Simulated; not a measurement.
## ZrO2: O → F

Consider ZrO₂ (space group P2_1/c, No. 14; a = 5.154 Å, b = 5.226 Å, c = 5.331 Å, α = γ = 90.00°, β = 99.41°).

Modification: F takes the place of O on all its sites, then cell and atoms are relaxed.

Method: r2SCAN (PAW; 500 eV plane waves; no spin polarisation; spin-orbit coupling left out). Γ-centred 6×5×5 mesh, Fermi–Dirac width 0.05 eV, for the changed cell.

| quantity | base | changed | shift |
|---|---|---|---|
| volume per atom | 11.81 Å³ | 13.27 Å³ | +1.467 Å³ |
| density | 5.78 g/cm³ | 5.39 g/cm³ | -0.39 g/cm³ |
| space group | P2_1/c (No. 14) | P2_1/c (No. 14) | – |
| shortest interatomic distance | 2.054 Å | 2.144 Å | +0.090 Å |
| band gap (an upper bound: an edge found on the path is not a true extremum; the changed cell) | 4.16 eV | 1.06 eV | -3.10 eV |

Final structure:

```yaml
crystal:
  lattice:
    - [5.11963, 0.00000, 0.00000]
    - [0.00000, 5.98208, 0.00000]
    - [-1.71737, 0.00000, 5.20046]
  atoms:
    - { symbol: Zr, position: [0.32600, 0.12112, 0.23286] }
    - { symbol: Zr, position: [0.67400, 0.62112, 0.26714] }
    - { symbol: Zr, position: [0.67400, 0.87888, 0.76714] }
    - { symbol: Zr, position: [0.32600, 0.37888, 0.73286] }
    - { symbol: F, position: [0.03611, 0.36253, 0.32513] }
    - { symbol: F, position: [0.96389, 0.86253, 0.17487] }
    - { symbol: F, position: [0.96389, 0.63747, 0.67487] }
    - { symbol: F, position: [0.03611, 0.13747, 0.82513] }
    - { symbol: F, position: [0.37766, 0.66372, 0.51033] }
    - { symbol: F, position: [0.62234, 0.16372, 0.98967] }
    - { symbol: F, position: [0.62234, 0.33628, 0.48967] }
    - { symbol: F, position: [0.37766, 0.83628, 0.01033] }
```

Cost of the whole job for the changed cell (relaxation, final SCF and bands): roughly 8 core-minutes.

The changed cell holds Zr(II), a d² ion, and was run only in the non-magnetic state: a magnetic state, which could change its gap and structure, was not tried. Whether these cells are dynamically stable was not tested. As relaxed here, ZrF2 is a hypothetical phase, not in the database extracts checked.
